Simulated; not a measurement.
Base system: GaSe in the beta-GaS type structure (space group P6_3/mmc, No. 194; a = 3.753 Å, c = 16.118 Å; layered, stacked along the Cartesian z axis). Axes: x lies along a and z along c of the hexagonal cell.

Calculations: r2SCAN+rVV10, PAW, 500 eV (no SOC), earlier PAW set.

For the base:

| Quantity | Result |
|---|---|
| Hole mass | 0.12 mₑ along c, 1.8 mₑ across (at Γ) |
| Valley order | Γ 1.47 eV; M (1/2, 0, 0) 1.49 eV; K (1/3, 1/3, 0) 1.70 eV |
| Volume per atom | 24.57 Å³ |

One thing is altered: biaxial strain −0.88 %, plane normal [001], relaxed out of plane (Cartesian); in-plane vectors clamped, the third vector and the atoms free.

Task: What does the calculation give for the hole mass, valley order and volume per atom after the change?

Result: The hole mass changes from 0.12 mₑ along c, 1.8 mₑ across (at Γ) to 0.12 mₑ out of plane, 2.0 mₑ in plane (at Γ); the valley order (the lowest conduction-band minima on the path, energy above the VBM, named in the base's zone) becomes M (0, 1/2, 0) 1.58 eV; Γ 1.70 eV; K (-1/3, -1/3, 0) 1.72 eV (base: Γ 1.47 eV; M (1/2, 0, 0) 1.49 eV; K (1/3, 1/3, 0) 1.70 eV); the volume per atom shrinks by 0.31 Å³ (24.57 Å³ → 24.26 Å³).

The levels and masses belong to the bands next to the band gap. Masses are band curvatures over ±0.01 Å⁻¹ around the edge. Stability against distortions was not tested.
